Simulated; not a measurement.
Adsorption energy and surface dipole of N on the 1x1 (001) (indexed on the two-atom tetragonal cell) surface of TiAl (cut with top plane Ti), one in a 2x2 cell, started at the site 'hollow Ti-Ti-Ti-Ti over Al at depth 1.9 Å', worked from the runs' numbers; total energies count from the potentials' own zero.

Level of theory: RPBE, at the PBE geometry (plane waves to 420 eV, PAW).

Model: 21-atom slab, 7.9 Å thick at the start under the adsorbate (thin: gaps and levels are the slab's own), 5x5x1 mesh, Fermi-Dirac 0.1 eV, dipole correction, single point; on the structure that PBE left under its start's symmetry; no spin, no spin-orbit, no U, no dispersion correction. At the end it is bonded to Al + 4 Ti. In PBE it is, or lies within 0.03 eV of, the lowest of the starts that converged; the order may differ at this level.

| quantity | value |
|---|---|
| slab with the adsorbate | -34758.839 eV |
| clean slab, same cell and mesh | -34370.050 eV |
| reference, ½ N2(g) | -385.754 eV |
| area of the cell | 31.93 Å² |
| change of the step from the bottom to the top vacuum level | -0.083 eV |

Problem. What is the adsorption energy against this reference?

Solution. E(slab + adsorbate) − E(slab) − E(reference) = -3.03 eV, so in this state the adsorbate is more stable than in the reference, at a coverage of 3.13 a nm².
